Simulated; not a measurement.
The reference is P (space group Cmce, No. 64; a = 3.323 Å, b = 10.186 Å, c = 4.158 Å; layered, stacked along the Cartesian y axis; relaxed with 0.1 eV smearing). Axes: x, y, z lie along a, b, c of the conventional cell.

Structures relaxed with Kohn–Sham DFT with the PBE-D3(BJ) functional, run with PAW and 420 eV plane waves, no spin-orbit coupling, earlier PAW set.

Base:

Simulated powder pattern, Cu Kα1, λ = 1.54056 Å (kinematic, ideal powder, no thermal factors, no anomalous dispersion; the 14 strongest lines at most, above 2 %, up to 2θ = 90°):

```csv
2θ (°),I/Imax (%),hkl
17.40,20,(020)
27.67,38,(021)
35.21,42,(040)
35.66,100,(111)
43.50,11,(002)
43.87,15,(131)
52.66,14,(112)
55.24,13,(200)
57.15,7.2,(042)
57.46,36,(151)
59.00,21,(132)
67.22,11,(240)
70.34,11,(023)
86.70,9.2,(172)
```

After one change:

Simulated powder pattern, Cu Kα1, λ = 1.54056 Å (kinematic, ideal powder, no thermal factors, no anomalous dispersion; the 14 strongest lines at most, above 2 %, up to 2θ = 90°):

```csv
2θ (°),I/Imax (%)
17.40,20
27.52,40
35.21,41
35.54,100
43.08,10
43.76,15
52.30,15
55.24,13
56.81,6.9
57.37,35
58.67,22
67.22,11
69.65,12
86.42,9.5
```

Q: Name the change that was made.
A) isotropic strain +1.99 %
B) uniaxial strain ε_zz = +0.92 %
C) isotropic strain +0.65 %
D) isotropic strain −1.34 %

A: B, uniaxial strain ε_zz = +0.92 %. Its volume per atom is 17.75 Å³ against 17.59 Å³, and its space group is Cmce (No. 64).

Stability against distortions was not tested.
